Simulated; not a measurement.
```xyz
16
Lattice="0.0000 5.5664 5.5664 5.5670 0.0000 5.5664 5.5670 5.5664 0.0000" Properties=species:S:1:pos:R:3 pbc="T T T"
Ge    -0.0173     0.0176     0.0176
Ge     2.8007     2.7656     0.0176
Ge     2.8007     0.0176     2.7656
Si     5.5492     2.7673     2.7673
Ge    -0.0173     2.7656     2.7656
Si     2.8012     5.5823     2.7673
Si     2.8012     2.7673     5.5823
Si     5.5492     5.5823     5.5823
Si     1.3917     1.3916     1.3916
Si     4.1752     4.1748     1.4280
Si     4.1752     1.4280     4.1748
Ge     6.9222     4.1748     4.1748
Ge     1.4283     4.1748     4.1748
Si     4.1752     6.9216     4.1748
Si     4.1752     4.1748     6.9216
Si     6.9587     6.9580     6.9580
```

The mixing enthalpy is taken against the end members in the diamond type, relaxed in the same cell and mesh.

Level of theory: PBE (plane waves to 420 eV, PAW). No spin–orbit coupling; PBE gaps are too small against experiment. Its k-point mesh 4×4×4, Fermi–Dirac width 0.01 eV.

Q: Give the composition and order of this alloy cell, and its volume, bond lengths, mixing enthalpy and gap.

A: A 16-atom cell of (Si,Ge) started in the diamond structure, site fractions Si 0.625, Ge 0.375, short-range order -0.07 in the first shell of the mixed sites (0 is random, a negative value favours unlike neighbours), space group I-4m2 at the end, an ordered arrangement that its symmetry holds.
volume per atom: 21.56 Å³
Ge–Si bonds: 2.415 Å on average, from 2.400 to 2.422 (16)
Si–Si bonds: 2.387 Å on average, from 2.380 to 2.402 (12)
Ge–Ge bonds: 2.462 Å on average, from 2.462 to 2.462 (4)
mixing enthalpy per site of the mixed sublattice: 17 meV
departure of the mean lattice parameter from Vegard's line: -0.2 %
PBE gap over the mesh and listed points off it: 0.45 eV
